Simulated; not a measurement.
GaN-ML on GaN-ML (facing Ga atop N, held by symmetry; GaN-ML a predicted or substrate-bound sheet, here free), space group P3m1.

The geometry comes from a PBE+D3(BJ) relaxation.

```xyz
4
Lattice="3.2070 0.0000 0.0000 -1.6035 2.7774 0.0000 0.0000 0.0000 21.3500" Properties=species:S:1:pos:R:3 pbc="T T T"
Ga     0.0000     1.8516     9.1503
N      1.6035     0.9258     9.1379
Ga     1.6035     0.9258    12.1872
N      0.0000     0.0000    12.2246
```

Level of theory: PBE+D3(BJ) with spin-orbit coupling (plane waves to 420 eV, PAW). PBE gaps are too small against experiment. Its k-point mesh 12×12×1, Fermi–Dirac width 0.01 eV. A dipole correction is on.

Problem. List the levels next to the gap at Γ, from the top of the valence band, which lies at K on this mesh (the table ends after a fixed count of bands, which can cut a degenerate set).

Solution. 
```csv
band,E − E_v (eV)
v8,-0.791
v7,-0.791
v6,-0.779
v5,-0.779
v4,-0.247
v3,-0.247
v2,-0.235
v1,-0.235
c1,1.703
c2,1.703
c3,3.095
c4,3.095
c5,4.550
c6,4.550
c7,5.156
c8,5.156
```
